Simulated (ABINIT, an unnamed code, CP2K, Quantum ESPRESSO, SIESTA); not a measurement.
## LaCuSeO (P4/nmm, 8 atoms in the cell) computed with different codes at matched settings

Self-consistent single point, at a second geometry (lattice scaled by 0.98). First geometry:

```
LaCuSeO
1.0
    4.06951     0.00000     0.00000
    0.00000     4.06951     0.00000
    0.00000     0.00000     8.82454
La Cu Se O
2 2 2 2
Direct
  0.00000   0.50000   0.85998
  0.50000   0.00000   0.14002
  0.50000   0.50000   0.50000
  0.00000   0.00000   0.50000
  0.00000   0.50000   0.33079
  0.50000   0.00000   0.66921
  0.50000   0.50000   0.00000
  0.00000   0.00000   0.00000
```

Shared settings, as the unnamed code writes them: kpoints.mp_grid.grid = 5 5 3; scf.occupations.method = fixed. Potentials and cutoffs stand in the table.

```csv
code,model,ΔF from the first geometry (meV/atom),pressure (GPa),largest force (eV/Å),gap on the mesh (eV),cutoff
ABINIT,"PBEsol, PAW (JTH v2.0 PBE PAW, files made for PBE)",-2.9,2.85,0.784,1.458,30 Ha
Quantum ESPRESSO,"PBEsol, GBRV 1.5 ultrasoft (PBESOL) pseudopotentials",-5.4,2.33,0.684,1.481,50 Ry
SIESTA,"GGA PBEsol, numerical atomic orbitals TZP, PseudoDojo PBEsol standard norm-conserving potentials (rewritten from UPF to PSML)",25.9,7.76,1.409,1.662,grid 300 Ry
CP2K,"PBEsol, GPW, DZVP-MOLOPT-SR-GTH basis, GTH-PBE potentials (GTH_POTENTIALS)",9.1,5.00,0.922,1.607,grid 600 Ry
unnamed code,"PBEsol, PAW files made with PBE",-7.5,2.15,0.636,1.447,default
```

Size of the force on each atom (eV/Å): Sizes of forces hide their directions.

```tsv
code	La1	La2	Cu3	Cu4	Se5	Se6	O7	O8
ABINIT	0.784	0.784	0.000	0.000	0.087	0.087	0.000	0.000
Quantum ESPRESSO	0.684	0.684	0.000	0.000	0.091	0.091	0.000	0.000
SIESTA	1.409	1.409	0.000	0.000	0.518	0.518	0.000	0.000
CP2K	0.922	0.922	0.000	0.000	0.270	0.270	0.000	0.000
unnamed code	0.636	0.636	0.000	0.000	0.063	0.063	0.000	0.000
```

Gaps are read on the mesh.

The spread over the programs that give each value: ΔF from the first geometry within 33.4 meV/atom; pressure within 5.61 GPa; largest force within 0.773 eV/Å; gap on the mesh within 0.215 eV.

SIESTA and CP2K use small atom-centred bases, whose incompleteness enters pressures, forces and empty levels differently from a plane-wave cutoff. The unnamed code's pressure is given at a fixed set of plane waves, as the other plane-wave codes print theirs; with its correction for the finite basis it is 2.30 GPa. In the pressure, SIESTA (by 5.43) and CP2K (by 2.67) lie more than 1 GPa from the median of the plane-wave programs. In the gap, SIESTA (by 0.204) and CP2K (by 0.149) lie more than 0.12 eV from the median of the plane-wave programs. In the force vectors, ABINIT (by 0.100), SIESTA (by 0.725) and CP2K (by 0.238) lie more than 0.08 eV/Å from the median of the plane-wave programs.

The starting cell comes from a database of computed structures (which also holds hypothetical and non-ambient phases and stackings), without a prior relaxation at this level. For this run, on top of that: lattice scaled by 0.98.

Keys are those of the unnamed code.
